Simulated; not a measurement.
Starting structure for a constructed model of the (100) surface of bcc Fe, ferromagnetic, a layer of Rh in place of the second plane (bottom of the slab: a bare face, its two planes held).

```yaml
crystal:
  lattice:
    - [2.83070, 0.00000, 0.00000]
    - [0.00000, 2.83070, 0.00000]
    - [0.00000, 0.00000, 23.50000]
  atoms:
    - { symbol: Fe, position: [0.50000, 0.50000, 0.34688] }
    - { symbol: Fe, position: [0.00000, 0.00000, 0.40711] }
    - { symbol: Fe, position: [0.50000, 0.50000, 0.46733] }
    - { symbol: Fe, position: [0.00000, 0.00000, 0.52756] }
    - { symbol: Rh, position: [0.50000, 0.50000, 0.59034] }
    - { symbol: Fe, position: [0.00000, 0.00000, 0.65312] }
```

All values below come from PBE (plane waves to 420 eV, PAW).

Slab: 6 atoms, 7.2 Å thick at the start (thin: gaps and levels are the slab's own); k 13x13x1, smearing 0.1 eV, dipole-corrected; 2 atoms held, the rest relaxed; symmetry of the start imposed; spin-polarised, no spin-orbit, no U. Held atoms (counted from 1): 1, 2.

**Question.** Which atoms move most when this structure relaxes, how far, and what energy is gained?

**Answer.** the energy falls by 0.22 eV. The run ends with a moment of 14.7 μB a cell. It is one candidate, not shown to be the stable structure of the face. Moves over a fifth of the largest (Å, atoms counted from 1):

```tsv
atom	Δx	Δy	Δz
Fe6	0.00	0.00	0.39
Rh5	0.00	0.00	0.26
Fe4	0.00	0.00	0.08
```

Path of the relaxation:

| step | E − E_final (eV) | largest force component (eV/Å) |
|---|---|---|
| 1 | 0.216 | 1.231 |
| 2 | 0.039 | 0.392 |
| 3 | 0.003 | 0.114 |
| 4 | 0.000 | 0.009 |
| 5 | 0.000 | 0.009 |
